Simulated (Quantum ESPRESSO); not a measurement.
Worked example: self-consistent single point of MnHg (Pm-3m, 2 atoms in the cell) in Quantum ESPRESSO

Computed with PBEsol, GBRV 1.5 ultrasoft (PBESOL) pseudopotentials (plane waves; Quantum ESPRESSO).

Input as run:

```fortran
&control
  calculation = 'scf'
  outdir = './out'
  pseudo_dir = './'
  tprnfor = .true.
  tstress = .true.
/
&system
  ibrav = 0
  nat = 2
  ntyp = 2
  ecutwfc = 50
  ecutrho = 400
  occupations = 'smearing'
  smearing = 'gaussian'
  degauss = 0.0073499
  nspin = 2
  starting_magnetization(1) = 0.267
/
&electrons
  conv_thr = 1e-10
  mixing_beta = 0.2
/
ATOMIC_SPECIES
Mn    54.9380  mn_pbesol_v1.5.uspp.F.UPF
Hg   200.5920  hg_pbesol_v1.uspp.F.UPF
CELL_PARAMETERS angstrom
   3.3538020000     0.0000000000     0.0000000000
   0.0000000000     3.3538020000     0.0000000000
   0.0000000000     0.0000000000     3.3538020000
ATOMIC_POSITIONS crystal
Mn    0.5000000000    0.5000000000    0.5000000000
Hg    0.0000000000    0.0000000000    0.0000000000
K_POINTS automatic
8 8 8  0 0 0
```

The program printed (abridged):

```
     Message from routine setup:
     using ibrav=0 with symmetry is DISCOURAGED, use correct ibrav instead
     G-vector sticks info
     --------------------
     sticks:   dense  smooth     PW     G-vecs:    dense   smooth      PW
     Sum        1281     641    193                34457    12149    2103

     bravais-lattice index     =            0
     lattice parameter (alat)  =       6.3378  a.u.
     unit-cell volume          =     254.5710 (a.u.)^3
     number of atoms/cell      =            2
     number of atomic types    =            2
     number of electrons       =        27.00
     number of Kohn-Sham states=           18
     kinetic-energy cutoff     =      50.0000  Ry
     charge density cutoff     =     400.0000  Ry
     scf convergence threshold =      1.0E-10
     mixing beta               =       0.2000
     number of iterations used =            8  plain     mixing
     Exchange-correlation= SLA  PW   PSX  PSC
                           (   1   4  10   8   0   0   0)

     crystal axes: (cart. coord. in units of alat)
               a(1) = (   1.000000   0.000000   0.000000 )
               a(2) = (   0.000000   1.000000   0.000000 )
               a(3) = (   0.000000   0.000000   1.000000 )

     reciprocal axes: (cart. coord. in units 2 pi/alat)
               b(1) = (  1.000000  0.000000  0.000000 )
               b(2) = (  0.000000  1.000000  0.000000 )
               b(3) = (  0.000000  0.000000  1.000000 )

     ./mn_pbesol_v1.5.uspp.F.UPF
     Pseudo is Ultrasoft + core correction, Zval = 15.0
     Using radial grid of  859 points,  6 beta functions with:
     Q(r) pseudized with  8 coefficients,  rinner =    0.950   0.950   0.950
                                                       0.950   0.950

     ./hg_pbesol_v1.uspp.F.UPF
     Pseudo is Ultrasoft + core correction, Zval = 12.0
     Using radial grid of  985 points,  6 beta functions with:
     Q(r) pseudized with  8 coefficients,  rinner =    2.000   2.000   2.000
                                                       2.000   2.000

     atomic species   valence    mass     pseudopotential
     Mn               15.00    54.93800     Mn( 1.00)
     Hg               12.00   200.59200     Hg( 1.00)

     Starting magnetic structure
     atomic species   magnetization
     Mn              0.267
     Hg              0.000

     48 Sym. Ops., with inversion, found

   Cartesian axes

     site n.     atom                  positions (alat units)
         1        Mn     tau(   1) = (   0.5000000   0.5000000   0.5000000  )
         2        Hg     tau(   2) = (   0.0000000   0.0000000   0.0000000  )

     number of k points=    35  Gaussian smearing, width (Ry)=  0.0073
                       cart. coord. in units 2pi/alat
        k(    1) = (   0.0000000   0.0000000   0.0000000), wk =   0.0019531
        k(    2) = (   0.0000000   0.0000000   0.1250000), wk =   0.0117188
        k(    3) = (   0.0000000   0.0000000   0.2500000), wk =   0.0117188
   [... 32 lines left out ...]

     Dense  grid:    34457 G-vectors     FFT dimensions: (  45,  45,  45)

     Smooth grid:    12149 G-vectors     FFT dimensions: (  30,  30,  30)

     Initial potential from superposition of free atoms

     starting charge      26.4999, renormalised to      27.0000

     Self-consistent Calculation

     iteration #  1     ecut=    50.00 Ry     beta= 0.20
     Davidson diagonalization with overlap
     ethr =  1.00E-02,  avg # of iterations =  3.0

     total energy              =    -318.52487998 Ry
     estimated scf accuracy    <       0.38917656 Ry

     total magnetization       =     3.95 Bohr mag/cell
     absolute magnetization    =     4.07 Bohr mag/cell

     iteration #  2     ecut=    50.00 Ry     beta= 0.20
     Davidson diagonalization with overlap
     ethr =  1.44E-03,  avg # of iterations =  1.8

     total energy              =    -318.53034043 Ry
     estimated scf accuracy    <       0.08508852 Ry

     total magnetization       =     3.94 Bohr mag/cell
     absolute magnetization    =     4.08 Bohr mag/cell

     iteration #  3     ecut=    50.00 Ry     beta= 0.20
     Davidson diagonalization with overlap
     ethr =  3.15E-04,  avg # of iterations =  2.3

     total energy              =    -318.54624058 Ry
     estimated scf accuracy    <       0.01047213 Ry

     total magnetization       =     3.94 Bohr mag/cell
     absolute magnetization    =     4.11 Bohr mag/cell

   [... 10 blocks of this kind left out ...]

     iteration # 14     ecut=    50.00 Ry     beta= 0.20
     Davidson diagonalization with overlap
     ethr =  5.39E-11,  avg # of iterations =  1.4

     total energy              =    -318.54865578 Ry
     estimated scf accuracy    <          3.0E-09 Ry

     total magnetization       =     4.00 Bohr mag/cell
     absolute magnetization    =     4.23 Bohr mag/cell

     iteration # 15     ecut=    50.00 Ry     beta= 0.20
     Davidson diagonalization with overlap
     ethr =  1.11E-11,  avg # of iterations =  2.2

     Magnetic moment per site  (integrated on atomic sphere of radius R)
     atom   1 (R=0.357)  charge= 13.7146  magn=  3.9655
     atom   2 (R=0.357)  charge= 10.2421  magn= -0.0273

     End of self-consistent calculation

 ------ SPIN UP ------------

          k = 0.0000 0.0000 0.0000 (  1503 PWs)   bands (ev):

   -68.1066 -36.9629 -36.9629 -36.9629   3.6902   5.1025   5.1025   6.1810
     6.1810   6.1810  10.2143  10.2143  11.0227  11.0227  11.0227  17.8170
    17.8170  17.8170

          k = 0.0000 0.0000 0.1250 (  1507 PWs)   bands (ev):

   -68.1065 -36.9650 -36.9628 -36.9628   3.9241   5.1406   5.2117   6.1357
     6.1357   6.2014  10.1671  10.2395  10.9052  10.9052  10.9933  16.1334
    18.2627  18.2627

   [... 33 blocks of this kind left out ...]

 ------ SPIN DOWN ----------

          k = 0.0000 0.0000 0.0000 (  1503 PWs)   bands (ev):

   -63.7500 -32.7013 -32.7013 -32.7013   3.9641   5.1329   5.1329   6.2338
     6.2338   6.2338  13.5491  13.5491  14.6867  14.6867  14.6867  18.2447
    18.2447  18.2447

          k = 0.0000 0.0000 0.1250 (  1507 PWs)   bands (ev):

   -63.7499 -32.7040 -32.7012 -32.7012   4.1929   5.1617   5.2443   6.1817
     6.1817   6.2471  13.4614  13.5001  14.4659  14.4659  14.6594  16.8599
    18.7935  18.7935

   [... 33 blocks of this kind left out ...]

     the Fermi energy is    13.1810 ev

!    total energy              =    -318.54865580 Ry
     estimated scf accuracy    <          2.0E-11 Ry
     smearing contrib. (-TS)   =      -0.00066186 Ry
     internal energy E=F+TS    =    -318.54799394 Ry

     The total energy is F=E-TS. E is the sum of the following terms:
     one-electron contribution =    -121.90616271 Ry
     hartree contribution      =      79.21870615 Ry
     xc contribution           =     -65.11443940 Ry
     ewald contribution        =    -210.74609798 Ry

     total magnetization       =     4.00 Bohr mag/cell
     absolute magnetization    =     4.23 Bohr mag/cell

     convergence has been achieved in  15 iterations

     Forces acting on atoms (cartesian axes, Ry/au):

     atom    1 type  1   force =     0.00000000    0.00000000    0.00000000
     atom    2 type  2   force =     0.00000000    0.00000000    0.00000000

     Total force =     0.000000     Total SCF correction =     0.000000

          total   stress  (Ry/bohr**3)                   (kbar)     P=      -67.98
  -0.00046214   0.00000000   0.00000000          -67.98        0.00        0.00
   0.00000000  -0.00046214   0.00000000            0.00      -67.98        0.00
   0.00000000   0.00000000  -0.00046214            0.00        0.00      -67.98

   JOB DONE.
```

The run converged in 15 iterations.

The starting cell comes from a database of computed structures (which also holds hypothetical and non-ambient phases and stackings), without a prior relaxation at this level. Its lattice was rescaled by a random factor within 2.5 % of one. With one magnetic atom in the cell only a parallel order is possible. With a pressure of about -7 GPa the cell is away from its equilibrium volume at this level.

Cost on one core of a shared machine: roughly 70 s.
